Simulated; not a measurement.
Short convergence ladders for Ge (R-3m, 2 atoms in the cell)

```xyz
2
Lattice="0.0000 2.8431 2.8431 2.8431 0.0000 2.8431 2.8431 2.8431 0.0000" Properties=species:S:1:pos:R:3 pbc="T T T"
Ge     0.0289     0.0289     0.0289
Ge     1.4216     1.4216     1.4216
```

Base method: PBE (plane waves, PAW).

Base settings: basis.ecutwfc = 30.9 Ry; kpoints.mp_grid.grid = 8 8 8; hamiltonian.xc = pbe; hamiltonian.pseudopotentials = {kind: paw} (the program's default PAW files); scf.occupations.method = fermi_dirac; scf.occupations.width = 0.0007 Ry.

The count of work is k-points × plane waves × bands × iterations; it is no time. 

**The k-point mesh at a smearing width of 0.3 eV**

In this ladder: scf.occupations.width = 0.022 Ry.

Only quantities that move along the ladder and can be compared are tabulated.

| kpoints.mp_grid.grid | free energy less the last step's (meV/atom) | pressure (GPa) | largest difference of a force vector from the last step's (eV/Å) | count of work / last |
|---|---|---|---|---|
| 4 4 4 | 105.66 | 3.86 | 0.044 | 0.0099 |
| 5 5 5 | 37.20 | 3.28 | 0.029 | 0.014 |
| 6 6 6 | 13.90 | 3.07 | 0.019 | 0.024 |
| 8 8 8 | 1.97 | 2.93 | 0.008 | 0.050 |
| 9 9 9 | 0.72 | 2.90 | 0.005 | 0.065 |
| 11 11 11 | 0.08 | 2.88 | 0.001 | 0.11 |
| 16 16 16 | 0.00 | 2.87 | 0.000 | 0.32 |
| 20 20 20 | 0.00 | 2.87 | 0.000 | 0.59 |
| 24 24 24 | 0.00 | 2.87 | 0.000 | 1.0 |

Coarsest kpoints.mp_grid.grid that holds the forces within 0.005 eV/Å of the last step, with all finer ones: 9 9 9, at 0.065 of the last step's count of work; the step before is off by 0.008 eV/Å.

Coarsest kpoints.mp_grid.grid that holds the free energy within 0.5 meV/atom of the last step, with all finer ones: 11 11 11, at 0.11 of the last step's count of work; the step before is off by 0.72 meV/atom.

Coarsest kpoints.mp_grid.grid that holds the pressure within 0.1 GPa of the last step, with all finer ones: 8 8 8, at 0.050 of the last step's count of work; the step before is off by 0.20 GPa.

**The width of Gaussian smearing**

In this ladder: kpoints.mp_grid.grid = 13 13 13; scf.occupations.method = gaussian.

Narrow widths need finer meshes than wide ones, so the last steps can hold mesh noise.

Only quantities that move along the ladder and can be compared are tabulated; pressure and forces are left out, as mesh noise rules them at narrow widths.

| scf.occupations.width | free energy less the last step's (meV/atom) | energy extrapolated to zero width less the last step's (meV/atom) |
|---|---|---|
| 0.0735 Ry | -22.94 | 15.56 |
| 0.0367 Ry | -2.62 | 0.91 |
| 0.022 Ry | -0.80 | 0.00 |
| 0.0147 Ry | -0.36 | -0.01 |
| 0.0073 Ry | -0.07 | 0.01 |
| 0.0037 Ry | 0.00 | 0.00 |

Widest scf.occupations.width that holds the free energy within 2 meV/atom of the last step, with all finer ones: 0.022 Ry; the step before is off by 2.6 meV/atom.

Widest scf.occupations.width that holds the energy extrapolated to zero width within 0.5 meV/atom of the last step, with all finer ones: 0.022 Ry; the step before is off by 0.91 meV/atom.

**The width of cold smearing**

In this ladder: kpoints.mp_grid.grid = 13 13 13; scf.occupations.method = cold.

Narrow widths need finer meshes than wide ones, so the last steps can hold mesh noise.

Only quantities that move along the ladder and can be compared are tabulated; pressure and forces are left out, as mesh noise rules them at narrow widths.

```csv
scf.occupations.width,free energy less the last step's (meV/atom)
0.0367 Ry,2.25
0.022 Ry,0.24
0.0147 Ry,0.02
0.0073 Ry,0.02
0.0037 Ry,0.00
```

Widest scf.occupations.width that holds the free energy within 1 meV/atom of the last step, with all finer ones: 0.022 Ry; the step before is off by 2.3 meV/atom.

On the base run: the starting cell has typed, rounded lattice constants, without a prior relaxation at this level. Its lattice was rescaled by up to half a per cent. One atom was moved a little off its site on purpose. The program's pressure includes its estimate of the finite-basis (Pulay) stress.

Left out of this page: 4 runs of the series outside the window shown, repeating another row's setting, or not comparable; 1 run of the series unsound by tests on forces, stress, charge or solver warnings.

Keys are those of the program.
